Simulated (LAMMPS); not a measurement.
Size series of Si (diamond structure), shape film, axis or normal [111]: energies at 0 K of the shapes as cut and relaxed, without annealing.

Model: classical MD, pair style edip, file Si.edip (LAMMPS).

```csv
atoms,energy above bulk
384,0.271 eV/atom
768,0.137 eV/atom
1152,0.092 eV/atom
```
